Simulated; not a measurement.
Consider the following.

End structure of the (110) surface of germanium in its 1x1 cell, relaxed from an ideal cut (the real face may reconstruct), outermost plane spacing 2.04 Å in the ideal cut:

```xyz
14
Lattice="4.0729 0.0000 0.0000 0.0000 5.7600 0.0000 0.0000 0.0000 28.5000" Properties=species:S:1:pos:R:3 pbc="T T T"
Ge     2.0365     2.8568     8.0803
Ge     0.0000     1.4632     8.0803
Ge     0.0000     0.0181    10.1220
Ge     2.0365     4.3019    10.1220
Ge     2.0365     2.8820    12.1958
Ge     0.0000     1.4380    12.1958
Ge     0.0000     0.0029    14.2500
Ge     2.0365     4.3171    14.2500
Ge     2.0365     2.8820    16.3042
Ge     0.0000     1.4380    16.3042
Ge     0.0000     0.0181    18.3780
Ge     2.0365     4.3019    18.3780
Ge     2.0365     2.8568    20.4197
Ge     0.0000     1.4632    20.4197
```

Model: 14-atom slab, 12.2 Å thick at the start, 6x5x1 mesh, Fermi-Dirac 0.025 eV, dipole correction, all atoms relaxed; symmetry of the start imposed; no spin (no spin-polarised run to compare, though such a face may carry moments), no spin-orbit, no U. The slab shows no gap on its mesh.

Problem. Give the work function of the top face at the level PBE.

Solution. 4.68 eV

Problem. What is the computed surface energy (mean of both faces) (PBE)?

Solution. 1.23 J/m²
